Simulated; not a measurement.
The starting structures come from a database of crystals and need not be the phases stable at ambient conditions.

## Evanescent states of ZrBrN (R-3m, not sure to be the ambient phase, 6 atoms a cell, 18.6 Å³ an atom, 2 GPa at this level) along the normal of (110)

Calculation: r2SCAN (plane waves, PAW).

No gap correction and no spin-orbit coupling; mid-gap values are interpolated between computed energies.

Energies count from the valence-band top; κ is the least over a 6×4 mesh across the current.

```tsv
E (eV)	κ (1/Å)	where
0.05	0.156	Γ
0.15	0.200	Γ
0.25	0.228	Γ
0.35	0.250	Γ
0.45	?	Γ
0.55	?	Γ
0.65	?	Γ
0.75	?	Γ
0.85	?	Γ
0.95	?	Γ
1.05	?	off Γ
1.15	?	off Γ
1.25	?	off Γ
1.35	0.223	off Γ
1.45	0.190	off Γ
1.55	0.151	off Γ
1.65	0.096	off Γ
```

### Question
What belongs in the gaps?

### Answer

- 0.45, κ (1/Å): 0.267
- 0.55, κ (1/Å): 0.280
- 0.65, κ (1/Å): 0.292
- 0.75, κ (1/Å): 0.302
- 0.85, κ (1/Å): 0.311
- 0.95, κ (1/Å): 0.314
- 1.05, κ (1/Å): 0.301
- 1.15, κ (1/Å): 0.277
- 1.25, κ (1/Å): 0.251
